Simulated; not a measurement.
Take YNi2B2C (space group I4/mmm, No. 139; a = 3.5015 Å, c = 10.3301 Å; non-magnetic; a cell from a computed database, its experimental status unchecked) as the base.

Method: PBEsol, no SOC.

Before the change:

```
Item                  Result
-------------------  -------
Lattice parameter a  3.502 Å
c/a ratio              2.950
```

The change: a hydrostatic pressure of 0.7 GPa.

Task: How does this affect the lattice parameter a?

Result: The lattice parameter a falls by 0.0041 Å (3.502 Å → 3.497 Å).

Task: Estimate the effect on the c/a ratio.

Result: The c/a ratio hardly moves (2.950 against 2.951).

Load acts through the strain it causes; cell and atoms are relaxed under it. No phonon test of stability was made. Seeded moments were not kept for the base. All final runs are without spin polarisation. An odd electron count without spin: YNi2B2C.
